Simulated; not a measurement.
Start of a relaxation of (BeTe)6/(ZnSe)6 zinc blende (001) superlattice on BeTe +3.0%:

```
CELL_PARAMETERS angstrom
      4.12530     0.00000     0.00000
      0.00000     4.12530     0.00000
      0.00000     0.00000    33.67377
ATOMIC_POSITIONS crystal
  Be 0.00000 0.00000 0.00000
  Te 0.50000 0.00000 0.04116
  Be 0.50000 0.50000 0.08232
  Te 0.00000 0.50000 0.12348
  Be 0.00000 0.00000 0.16465
  Te 0.50000 0.00000 0.20581
  Be 0.50000 0.50000 0.24697
  Te 0.00000 0.50000 0.28813
  Be 0.00000 0.00000 0.32929
  Te 0.50000 0.00000 0.37045
  Be 0.50000 0.50000 0.41162
  Te 0.00000 0.50000 0.45278
  Zn 0.00000 0.00000 0.49444
  Se 0.50000 0.00000 0.53662
  Zn 0.50000 0.50000 0.57879
  Se 0.00000 0.50000 0.62096
  Zn 0.00000 0.00000 0.66313
  Se 0.50000 0.00000 0.70530
  Zn 0.50000 0.50000 0.74747
  Se 0.00000 0.50000 0.78965
  Zn 0.00000 0.00000 0.83182
  Se 0.50000 0.00000 0.87399
  Zn 0.50000 0.50000 0.91616
  Se 0.00000 0.50000 0.95833
```

Level of theory: PBE (plane waves to 420 eV, PAW). Scalar-relativistic, without spin–orbit coupling. Its k-point mesh 6×6×1, Fermi–Dirac width 0.01 eV.

Held fixed: cell quantities a, b, angles; free forces relaxed under 0.02 eV/Å.

Task: What does it relax into, and how much energy is released?

Result: The energy falls by 0.287 eV, and the end has space group Pmm2, which the start had and the run cannot lower.

```
CELL_PARAMETERS angstrom
      4.12530     0.00000     0.00000
      0.00000     4.12530     0.00000
      0.00000     0.00000    33.44404
ATOMIC_POSITIONS crystal
  Be 0.00000 0.00000 0.99568
  Te 0.50000 0.00000 0.03687
  Be 0.50000 0.50000 0.07810
  Te 0.00000 0.50000 0.11944
  Be 0.00000 0.00000 0.16077
  Te 0.50000 0.00000 0.20209
  Be 0.50000 0.50000 0.24343
  Te 0.00000 0.50000 0.28476
  Be 0.00000 0.00000 0.32609
  Te 0.50000 0.00000 0.36742
  Be 0.50000 0.50000 0.40892
  Te 0.00000 0.50000 0.44965
  Zn 0.00000 0.00000 0.49882
  Se 0.50000 0.00000 0.54095
  Zn 0.50000 0.50000 0.58307
  Se 0.00000 0.50000 0.62503
  Zn 0.00000 0.00000 0.66704
  Se 0.50000 0.00000 0.70902
  Zn 0.50000 0.50000 0.75101
  Se 0.00000 0.50000 0.79299
  Zn 0.00000 0.00000 0.83496
  Se 0.50000 0.00000 0.87695
  Zn 0.50000 0.50000 0.91890
  Se 0.00000 0.50000 0.96139
```
